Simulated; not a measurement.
Cubic perovskite BaZrO3, band gap

Reference value: 5.3 eV (measured, temperature not stated, not corrected to a static lattice, first of three measured values (5.3, 4.86, 4.8); as tabulated in Lindman et al. (2015), arXiv:1503.06612).

What do LDA+SOC, PBE+SOC, PBEsol+SOC, RPBE, PBE-D3(BJ), PBE-D4, r²SCAN+SOC, r²SCAN-D4, B3LYP (VWN-RPA form), HSE06+SOC, PBE0, Hartree–Fock give, and how far is each from the reference?


```tsv
level (code)	value (eV)	cell (Å³/atom)	difference (eV)
LDA+SOC	3.10 (indirect)	14.72	-2.20
PBE+SOC	3.21 (indirect)	14.72	-2.09
PBEsol+SOC	3.13 (indirect)	14.72	-2.17
RPBE	3.29	14.72	-2.01
PBE-D3(BJ)	3.22	14.85	-2.08
PBE-D4	3.21	14.89	-2.09
r²SCAN+SOC	3.73 (indirect)	14.72	-1.57
r²SCAN-D4	3.75	14.80	-1.55
B3LYP (VWN-RPA form)	5.11	14.72	-0.19
HSE06+SOC	4.69 (indirect)	14.72	-0.61
PBE0	5.47	14.72	+0.17
Hartree–Fock	13.24	14.72	+7.94
```

Once the reference is moved by up to 0.44 eV (a margin picked here for doubts on the reference and the settings, and for temperature and zero-point motion) and values within 0.03 eV count as equal, the nearest can be PBE0 (+0.17 eV), B3LYP (VWN-RPA form) (-0.19 eV) or HSE06+SOC (-0.61 eV). Of all the levels in the table, Hartree–Fock (+7.94 eV) misses by most.

Density-functional gaps are differences of (generalised) Kohn–Sham levels of a static lattice; semilocal ones lie below quasiparticle gaps as a rule. Measured gaps hold zero-point and thermal shifts unless a correction is named. Spin–orbit coupling is included only where a level's name says +SOC; with heavier elements it mostly lowers gaps and can invert bands.  PBE-D3(BJ), PBE-D4, r²SCAN-D4: the gap is read on the k mesh of the run, which holds both band edges (R and Γ). Values are at the measured cell; PBE-D3(BJ) at the level's own equilibrium cell; PBE-D4 at the level's own equilibrium cell; r²SCAN-D4 at the level's own relaxed cell. Cutoffs and k meshes differ between the levels. The program's density-functional and Hartree–Fock values are scalar-relativistic unless marked +SOC, with PAW data made under PBE.

The gap of cubic BaZrO3 is indirect (R to Γ) with or without spin–orbit coupling, also in the rows not marked so. Differences are worked out from the printed values.

The program is an electronic-structure code.
